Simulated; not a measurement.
Take Ta in the bcc (W type) structure (space group Im-3m, No. 229; a = 3.3206 Å; relaxed with 0.1 eV smearing) as the base. Axes: x, y, z lie along the cube axes.

(Cell as relaxed with PBE.)

Levels (PAW, earlier PAW set): PBE (420 eV, spin-orbit coupling left out); r2SCAN (500 eV, no spin-orbit coupling).

Each level relaxes its own structure.

| base | PBE | r2SCAN |
|---|---|---|
| volume per atom | 18.31 Å³ | 18.07 Å³ |
| lattice parameter a | 3.321 Å | 3.306 Å |
| band gap | zero | zero |

Perturbation: biaxial strain −0.25 %, plane normal [111], relaxed out of plane (Cartesian); in-plane vectors clamped, the third vector and the atoms free.

| quantity | PBE | r2SCAN |
|---|---|---|
| energy relative to the base (free energy F) | +0.2 meV/atom | +0.2 meV/atom |
| pressure (mean of the normal stresses, compression positive) | 0.5 GPa | 0.5 GPa |
| shortest interatomic distance | 2.870 Å | 2.858 Å |

PBE's shortest interatomic distance lies 0.012 Å above r2SCAN's (0.4 %); the two agree on the energy relative to the base and pressure. Neither level is exact; r2SCAN is the comparison here, not a measurement.

Whether these cells are dynamically stable was not tested. The final runs are not spin-polarised.
